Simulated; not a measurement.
Abridged unnamed-code output:

```
Pseudopotential: Pt, paw_fr, valence charge 18
Pseudopotential: S, paw_fr, valence charge 6
non-collinear run that drives no moment, with spin-orbit …
Crystal: 3 atoms, lattice volume = 56.971 Å³
Basis set: ecut = 420 eV, 1115 PW (Γ), exchange–correlation on 48×48×72 points (8 copies of the dense FFT grid, shifted against one another)
Bands: 38, of which v1, the nominal top of the filled ones, is band 30 counted from 1 (29 counted from 0)
Symmetry: 12 space group operations + 12 with time reversal
k-points: 35 of 256
Functional: x = pbe(κ = 0.804, μ = 0.2195149727645171), c = pbe(β = 0.06672455060314922), warm-up for x = pbe(κ = 0.804, μ = 0.2195149727645171) + 0.25 (exact …
SCF iter   1: F=—  HF=-14363.460274 eV  |F-HF|=—  |Δ(HF+E_count)|=         —  Δρ=8.20e-2  dr2=3.35e0  dr2_m=0.00e0 (ungated)  ethr=1.00e-1  |M|=0.00e0 ∫|m|=0.00e0 μB  |m|>n=0.0e0 m-floor=0.0e0 τ_xc=0.0e0  β_m=0.30  ⟨swp⟩=5.1  Hψ=4684  notcnv=0
SCF iter   2: F=—  HF=-14362.994513 eV  |F-HF|=—  |Δ(HF+E_count)|=   4.66e-1  Δρ=3.79e-2  dr2=7.66e-1  dr2_m=0.00e0 (ungated)  ethr=1.12e-2  |M|=0.00e0 ∫|m|=0.00e0 μB  |m|>n=0.0e0 m-floor=0.0e0 τ_xc=0.0e0  β_m=0.27  ⟨swp⟩=3.0  Hψ=3417  notcnv=0
SCF 1 stopped early in 6 iterations: F = -14362.861813 eV  dr2 = 1.01e-5
Crystal: 3 atoms, lattice volume = 56.971 Å³
Functional: x = pbe(κ = 0.804, μ = 0.2195149727645171) + 0.25 (exact − pbe) at short range (hse, ω = 0.20786987370883472 Å⁻¹), c = pbe(β = 0.06672455060314922); HSE06 as pw.x's `hse` composes it (authors' and Libxc's form: `xc: wpbeh`)
SCF iter   1: F=—  HF=-14343.168032 eV  |F-HF|=—  |Δ(HF+E_count)|=         —  Δρ=7.34e-3  dr2=1.37e-2  dr2_m=0.00e0 (ungated)  ethr=3.35e-7  |M|=0.00e0 ∫|m|=0.00e0 μB  |m|>n=0.0e0 m-floor=0.0e0 τ_xc=0.0e0  β_m=0.30  ⟨swp⟩=8.9  Hψ=7065  notcnv=0
SCF iter   2: F=—  HF=-14343.163943 eV  |F-HF|=—  |Δ(HF+E_count)|=   4.09e-3  Δρ=3.36e-3  dr2=4.20e-3  dr2_m=0.00e0 (ungated)  ethr=3.35e-7  |M|=0.00e0 ∫|m|=0.00e0 μB  |m|>n=0.0e0 m-floor=0.0e0 τ_xc=0.0e0  β_m=0.55  ⟨swp⟩=4.0  Hψ=4764  notcnv=0
SCF 2 stopped early in 6 iterations: F = -14343.178458 eV  dr2 = 7.26e-6
Crystal: 3 atoms, lattice volume = 56.971 Å³
SCF iter   1: F=—  HF=-14343.178484 eV  |F-HF|=—  |Δ(HF+E_count)|=         —  Δρ=1.19e-4  dr2=3.13e-6  dr2_m=0.00e0 (ungated)  ethr=7.75e-7  |M|=0.00e0 ∫|m|=0.00e0 μB  |m|>n=0.0e0 m-floor=0.0e0 τ_xc=0.0e0  β_m=0.30  ⟨swp⟩=4.4  Hψ=3294  notcnv=0
SCF iter   2: F=—  HF=-14343.178483 eV  |F-HF|=—  |Δ(HF+E_count)|=   5.33e-7  Δρ=3.66e-5  dr2=2.83e-7  dr2_m=0.00e0 (ungated)  ethr=3.57e-10  |M|=0.00e0 ∫|m|=0.00e0 μB  |m|>n=0.0e0 m-floor=0.0e0 τ_xc=0.0e0  β_m=0.59  ⟨swp⟩=2.2  Hψ=5443  notcnv=0
SCF 3 converged in 4 iterations: F = -14343.178484 eV  dr2 = 8.10e-9
Magnetization: |M| = 0.0000 μB,  M = (+0.0000, +0.0000, +0.0000) μB
Absolute magnetization: 0.0000 μB (∫|m|)
Free energy (F): -14343.178485 eV
Internal energy: -14343.178485 eV  (E = F + TS)
E sigma→0 (E₀):  -14343.178485 eV
Fermi energy:    10.563727 eV
```

Problem. The crystal had been relaxed beforehand with PBE-D3(BJ) at a pressure of −2 GPa (tension). What was computed, and what are the main results?

Solution. PtS₂ (space group P-3m1, No. 164), 3 atoms in the cell, with unnamed-code HSE06, spin-orbit coupling included. The last SCF converged to F = -14343.178485 eV, or -4781.0595 eV per atom. The total energy compares only with runs of the same code, potentials and settings.

This is a single point at the PBE-D3(BJ) geometry under −2 GPa, so the energy belongs to a slightly stretched cell, not to the crystal at zero pressure.
